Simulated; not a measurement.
Structures of equal composition on the (100) surface of rock-salt TiN: Zr on all Ti sites of the second plane; Zr on all Ti sites of the top plane. The slabs share one bottom face, and each structure is named by its start. These are constructed structures in small cells; real faces may alloy, dewet or reconstruct in larger ones, and not all known structures of the face are among them. Slabs of about 10 Å with all that they carry, Fermi-Dirac smearing of 0.1 eV. Bottom of the slabs: a bare face, its two planes held. Relaxed from the named starts with such symmetry as they have, on meshes of like density; energies extrapolated to zero smearing; no spin-orbit coupling, no U. Spin-polarised runs, if any, are marked in brackets, and their order is one that fits the cell; the others ran without spin.

Host crystal: rock-salt TiN, a metal or without a clear band gap (PBE).

Calculation: r2SCAN, at the PBE geometry (plane waves to 500 eV, PAW).

Problem. Put the candidates in order of energy per 1x1 cell, lowest first, for r2SCAN, at the PBE geometry.

Solution. Zr on all Ti sites of the top plane (0.000 eV), Zr on all Ti sites of the second plane (0.546 eV)
